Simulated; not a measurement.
Start of a relaxation of (CdS)6/(CdSe)14 wurtzite (0001) superlattice on CdSe:

```yaml
crystal:
  lattice:
    - [4.38280, 0.00000, 0.00000]
    - [-2.19140, 3.79562, 0.00000]
    - [0.00000, 0.00000, 69.97702]
  atoms:
    - { symbol: Cd, position: [0.33333, 0.66667, 0.00000] }
    - { symbol: S, position: [0.33333, 0.66667, 0.03563] }
    - { symbol: Cd, position: [0.66667, 0.33333, 0.04738] }
    - { symbol: S, position: [0.66667, 0.33333, 0.08301] }
    - { symbol: Cd, position: [0.33333, 0.66667, 0.09476] }
    - { symbol: S, position: [0.33333, 0.66667, 0.13039] }
    - { symbol: Cd, position: [0.66667, 0.33333, 0.14214] }
    - { symbol: S, position: [0.66667, 0.33333, 0.17777] }
    - { symbol: Cd, position: [0.33333, 0.66667, 0.18952] }
    - { symbol: S, position: [0.33333, 0.66667, 0.22515] }
    - { symbol: Cd, position: [0.66667, 0.33333, 0.23690] }
    - { symbol: S, position: [0.66667, 0.33333, 0.27253] }
    - { symbol: Cd, position: [0.33333, 0.66667, 0.28428] }
    - { symbol: Se, position: [0.33333, 0.66667, 0.32272] }
    - { symbol: Cd, position: [0.66667, 0.33333, 0.33540] }
    - { symbol: Se, position: [0.66667, 0.33333, 0.37385] }
    - { symbol: Cd, position: [0.33333, 0.66667, 0.38652] }
    - { symbol: Se, position: [0.33333, 0.66667, 0.42497] }
    - { symbol: Cd, position: [0.66667, 0.33333, 0.43765] }
    - { symbol: Se, position: [0.66667, 0.33333, 0.47609] }
    - { symbol: Cd, position: [0.33333, 0.66667, 0.48877] }
    - { symbol: Se, position: [0.33333, 0.66667, 0.52721] }
    - { symbol: Cd, position: [0.66667, 0.33333, 0.53989] }
    - { symbol: Se, position: [0.66667, 0.33333, 0.57834] }
    - { symbol: Cd, position: [0.33333, 0.66667, 0.59102] }
    - { symbol: Se, position: [0.33333, 0.66667, 0.62946] }
    - { symbol: Cd, position: [0.66667, 0.33333, 0.64214] }
    - { symbol: Se, position: [0.66667, 0.33333, 0.68058] }
    - { symbol: Cd, position: [0.33333, 0.66667, 0.69326] }
    - { symbol: Se, position: [0.33333, 0.66667, 0.73171] }
    - { symbol: Cd, position: [0.66667, 0.33333, 0.74438] }
    - { symbol: Se, position: [0.66667, 0.33333, 0.78283] }
    - { symbol: Cd, position: [0.33333, 0.66667, 0.79551] }
    - { symbol: Se, position: [0.33333, 0.66667, 0.83395] }
    - { symbol: Cd, position: [0.66667, 0.33333, 0.84663] }
    - { symbol: Se, position: [0.66667, 0.33333, 0.88508] }
    - { symbol: Cd, position: [0.33333, 0.66667, 0.89775] }
    - { symbol: Se, position: [0.33333, 0.66667, 0.93620] }
    - { symbol: Cd, position: [0.66667, 0.33333, 0.94888] }
    - { symbol: Se, position: [0.66667, 0.33333, 0.98732] }
```

Calculation: PBE (plane waves to 420 eV, PAW). Scalar-relativistic, without spin–orbit coupling. Its k-point mesh 6×6×1, Fermi–Dirac width 0.01 eV.

Held fixed: cell quantities a, b, angles; free forces relaxed under 0.02 eV/Å.

### Question
What does it relax into, and how much energy is released?

### Answer
The energy falls by 0.161 eV, and the end has space group P3m1, which the start had and the run cannot lower.

```yaml
crystal:
  lattice:
    - [4.38280, 0.00000, 0.00000]
    - [-2.19140, 3.79562, 0.00000]
    - [0.00000, 0.00000, 69.81580]
  atoms:
    - { symbol: Cd, position: [0.33333, 0.66667, 0.00057] }
    - { symbol: S, position: [0.33333, 0.66667, 0.03745] }
    - { symbol: Cd, position: [0.66667, 0.33333, 0.04771] }
    - { symbol: S, position: [0.66667, 0.33333, 0.08460] }
    - { symbol: Cd, position: [0.33333, 0.66667, 0.09481] }
    - { symbol: S, position: [0.33333, 0.66667, 0.13171] }
    - { symbol: Cd, position: [0.66667, 0.33333, 0.14191] }
    - { symbol: S, position: [0.66667, 0.33333, 0.17882] }
    - { symbol: Cd, position: [0.33333, 0.66667, 0.18903] }
    - { symbol: S, position: [0.33333, 0.66667, 0.22594] }
    - { symbol: Cd, position: [0.66667, 0.33333, 0.23614] }
    - { symbol: S, position: [0.66667, 0.33333, 0.27304] }
    - { symbol: Cd, position: [0.33333, 0.66667, 0.28326] }
    - { symbol: Se, position: [0.33333, 0.66667, 0.32184] }
    - { symbol: Cd, position: [0.66667, 0.33333, 0.33449] }
    - { symbol: Se, position: [0.66667, 0.33333, 0.37303] }
    - { symbol: Cd, position: [0.33333, 0.66667, 0.38572] }
    - { symbol: Se, position: [0.33333, 0.66667, 0.42425] }
    - { symbol: Cd, position: [0.66667, 0.33333, 0.43695] }
    - { symbol: Se, position: [0.66667, 0.33333, 0.47547] }
    - { symbol: Cd, position: [0.33333, 0.66667, 0.48818] }
    - { symbol: Se, position: [0.33333, 0.66667, 0.52670] }
    - { symbol: Cd, position: [0.66667, 0.33333, 0.53943] }
    - { symbol: Se, position: [0.66667, 0.33333, 0.57795] }
    - { symbol: Cd, position: [0.33333, 0.66667, 0.59067] }
    - { symbol: Se, position: [0.33333, 0.66667, 0.62919] }
    - { symbol: Cd, position: [0.66667, 0.33333, 0.64192] }
    - { symbol: Se, position: [0.66667, 0.33333, 0.68044] }
    - { symbol: Cd, position: [0.33333, 0.66667, 0.69317] }
    - { symbol: Se, position: [0.33333, 0.66667, 0.73169] }
    - { symbol: Cd, position: [0.66667, 0.33333, 0.74442] }
    - { symbol: Se, position: [0.66667, 0.33333, 0.78294] }
    - { symbol: Cd, position: [0.33333, 0.66667, 0.79566] }
    - { symbol: Se, position: [0.33333, 0.66667, 0.83418] }
    - { symbol: Cd, position: [0.66667, 0.33333, 0.84690] }
    - { symbol: Se, position: [0.66667, 0.33333, 0.88542] }
    - { symbol: Cd, position: [0.33333, 0.66667, 0.89813] }
    - { symbol: Se, position: [0.33333, 0.66667, 0.93664] }
    - { symbol: Cd, position: [0.66667, 0.33333, 0.94935] }
    - { symbol: Se, position: [0.66667, 0.33333, 0.98787] }
```
